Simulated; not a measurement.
## PBE against r2SCAN: Ce

The parent structure is Ce in the fcc (Cu type) structure (space group Fm-3m, No. 225; a = 4.7316 Å).

(Cell as relaxed with PBE.)

Levels (PAW, earlier PAW set): PBE (420 eV, no SOC); r2SCAN (500 eV, spin-orbit coupling left out).

Each level relaxes its own structure.

```
quantity                    PBE  r2SCAN
-------------------  ----------  ------
volume per atom        26.48 Å³       …
lattice parameter a  8.942 bohr       …
band gap                   zero       …
```

**Question.** Given the PBE results, estimate those of r2SCAN.

**Answer.** 
- volume per atom, r2SCAN: 25.37 Å³
- lattice parameter a, r2SCAN: 8.814 bohr
- band gap, r2SCAN: zero

PBE's volume per atom lies 1.11 Å³ above r2SCAN's (4.4 %); PBE's lattice parameter a lies 0.1271 bohr above r2SCAN's (1.4 %); the two agree on the band gap. Neither level is exact; r2SCAN is the comparison here, not a measurement.

Open 4f shells without U are poorly described, and the f state was not checked. No phonon test of stability was made. Starting moments died away, wholly or in part, for the base; another magnetic solution may exist. The final runs are not spin-polarised.
